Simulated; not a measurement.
Take AlNi in the CsCl type structure (space group Pm-3m, No. 221; a = 2.8930 Å; non-magnetic) as the base. Axes: x, y, z lie along the cube axes.

All numbers come from PBE (PAW, spin-orbit coupling left out).

Before the change:

```
Item                             Value
-----------------------------  -------
Shortest interatomic distance  2.505 Å
Pressure                       0.0 GPa
```

The change: the symmetric strain tensor [0.0072 -0.0088 -0.0023; -0.0088 0.0225 0.0069; -0.0023 0.0069 0.0164]; the atoms relax in the strained cell.

**Question.** What happens to the energy relative to the base, shortest interatomic distance and pressure?

**Answer.** The energy increases by 14 meV/atom; the shortest interatomic distance goes up by 0.0162 Å, from 2.505 Å to 2.522 Å; the pressure (mean of the normal stresses, compression positive) goes from zero to -6.5 GPa.

Without a gap, meshes like the base's 16×16×16 leave anisotropic stresses uncertain by several tenths of a GPa, and small strain energies with them. No phonon test of stability was made. Seeded moments were not kept for the base. The final runs are not spin-polarised.
